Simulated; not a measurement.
Consider CrSiTe₃ (space group R-3, No. 148; a = 6.8080 Å, c = 20.8740 Å (hexagonal axes); ferromagnetic; a cell from a computed database, its experimental status unchecked; layered, stacked along the Cartesian z axis).

Method: r2SCAN+rVV10 (plane waves to 500 eV, PAW, no spin-orbit coupling).

For the base:

- Pressure = 0.0 GPa
- Magnetic state = ferromagnetic
- Largest site moment = 3.20 μB

It is then changed as follows: every lattice vector is shortened by 1.09 %, atoms relaxed at fixed cell.

What does the calculation give for the largest internal atomic displacement after the change?

The largest internal atomic displacement is 0.030 Å.

How does this affect the energy relative to the base?

The energy increases by 3.6 meV/atom.

What happens to the pressure?

The pressure (mean of the normal stresses, compression positive) goes from zero to 1.3 GPa.

What happens to the magnetic state?

The magnetic state remains ferromagnetic.

Predict the new largest site moment.

The largest site moment is nearly the same (3.20 μB against 3.16 μB).

The magnetic state is the one reached from the starting moments; the real material's order can differ, and small cells can't hold many antiferromagnetic ones. The cells carry an imposed strain or load. No phonon test of stability was made.

The program is a code for electronic structure.
